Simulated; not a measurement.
For HfGe₂ (model structure, started from the Al2Cu type, I4/mcm, No. 140, but relaxed out of it to P4/mmm, No. 123, within numerical noise; 6 atoms in the cell that was run), PBEsol (PAW) gives:

| Quantity | Value |
|---|---|
| equilibrium volume per atom | 21.46 Å³/atom |
| formation enthalpy | -0.157 eV/atom |

What does PBE-D3(BJ) (plane waves, PAW) give for the same quantities?


- equilibrium volume per atom: 21.67 Å³/atom (grows by 1.0 %)
- formation enthalpy: -0.127 eV/atom (moves by +0.030 eV/atom)

Changes are worked out from the printed values.

Unless a cell is named, each level is at its own relaxed cell (PBEsol 21.46, PBE-D3(BJ) 21.67 Å³/atom).

Levels without +SOC leave out spin–orbit coupling, which shifts energies and cells of such heavy elements.

The program's density-functional and Hartree–Fock values are scalar-relativistic unless marked +SOC, with PAW data made under PBE.

A model structure was made by putting elements into a prototype or built by hand; it is no filed structure, need not be a known phase, and can be a saddle point held by its symmetry.
